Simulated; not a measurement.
Si (I4_1/amd), PBEsol with spin-orbit coupling, rigid bands: Condition of this run: biaxial stress xx = yy = -1 GPa (compression positive) (the target of the relaxation). band gap 0.36 eV, N_c = 1.03e19 cm⁻³ and N_v = 8.13e18 cm⁻³ at 300 K, conductivity masses along y (a = (0.00, 2.73, 2.70) Å; b = (2.73, 0.00, 2.70) Å; c = (2.73, 2.73, 0.00) Å) of 0.213 mₑ (electrons) and 0.352 mₑ (holes). Take k_BT = 0.02585 eV.

Problem. What thermal injection velocity √(2k_BT/πm) limits a ballistic channel along the direction named?

Solution. 1.17e7 cm/s for electrons and 9.07e6 cm/s for holes, a ratio of √(m_h/m_e) = 1.29, for dilute carriers.

Problem. Find the intrinsic carrier density and the intrinsic Fermi level.

Solution. n_i = √(N_c N_v) exp(−E_g/2k_BT) = 9.15e18 × exp(−6.96) = 8.7e15 cm⁻³. The level lies (k_BT/2) ln(N_v/N_c) = -3 meV from mid-gap (positive towards the conduction band). Each 0.1 eV added to the gap lowers n_i by a factor of 6.9.

Problem. What built-in voltage has an abrupt junction with N_A = 1e16 and N_D = 1e18 cm⁻³, all dopants ionised?

Solution. V_bi = E_g/e − (k_BT/e) ln(N_c N_v/(N_A N_D)) = 0.36 − 0.02585 × 9.03 = 0.13 V. This takes the majority carriers as equal to the dopants, which is rough here: at PBEsol's too small gap n_i is close to N_A, so the p side is nearly intrinsic. Once the gap is wide enough that n_i is far below N_A, V_bi follows it one for one.

Rigid, parabolic bands with the computed gap; masses take one relaxation time for all states.
